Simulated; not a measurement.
# Response to strain in Ru

Take Ru in the hcp (Mg type) structure (space group P6_3/mmc, No. 194; a = 2.7218 Å, c = 4.2939 Å; relaxed with 0.1 eV smearing) as the base. Axes: x lies along a and z along c of the hexagonal cell.

Strains are applied to the cell and any free atomic positions relax; under biaxial strain the out-of-plane vector relaxes too.

All numbers come from PBE, spin-orbit coupling left out, earlier PAW set.

Notes on the quantities. pressure: mean of the normal stresses, compression positive.

```json
[
 {"case": "base", "pressure": "0.0 GPa", "shortest interatomic distance": "2.661 Å", "space group": "P6_3/mmc (No. 194)"},
 {"case": "biaxial strain −2.62 %, plane normal [001], relaxed out of plane", "pressure": "13.4 GPa", "shortest interatomic distance": "2.650 Å", "space group": "P6_3/mmc (No. 194)"},
 {"case": "biaxial strain −1.87 %, plane normal [001], relaxed out of plane", "pressure": "9.1 GPa", "shortest interatomic distance": "2.661 Å", "space group": "P6_3/mmc (No. 194)"},
 {"case": "biaxial strain −0.55 %, plane normal [001], relaxed out of plane", "pressure": "2.5 GPa", "shortest interatomic distance": "2.661 Å", "space group": "P6_3/mmc (No. 194)"},
 {"case": "biaxial strain −0.36 %, plane normal [001], relaxed out of plane", "pressure": "1.6 GPa", "shortest interatomic distance": "2.661 Å", "space group": "P6_3/mmc (No. 194)"},
 {"case": "isotropic strain −0.73 %", "pressure": "7.2 GPa", "shortest interatomic distance": "2.641 Å", "space group": "P6_3/mmc (No. 194)"},
 {"case": "uniaxial strain ε_xx = +5.47 %", "pressure": "-13.6 GPa", "shortest interatomic distance": "2.670 Å", "space group": "Cmcm (No. 63)"},
 {"case": "uniaxial strain ε_yy = +1.08 %", "pressure": "-3.2 GPa", "shortest interatomic distance": "2.664 Å", "space group": "Cmcm (No. 63)"},
 {"case": "tensor shear ε_xz = −0.69 %", "pressure": "0.1 GPa", "shortest interatomic distance": "2.645 Å", "space group": "C2/c (No. 15)"},
 {"case": "tensor shear ε_xy = +2.26 %", "pressure": "0.6 GPa", "shortest interatomic distance": "2.651 Å", "space group": "P2_1/m (No. 11)"}
]
```

Stability against distortions was not tested. All final runs are without spin polarisation.
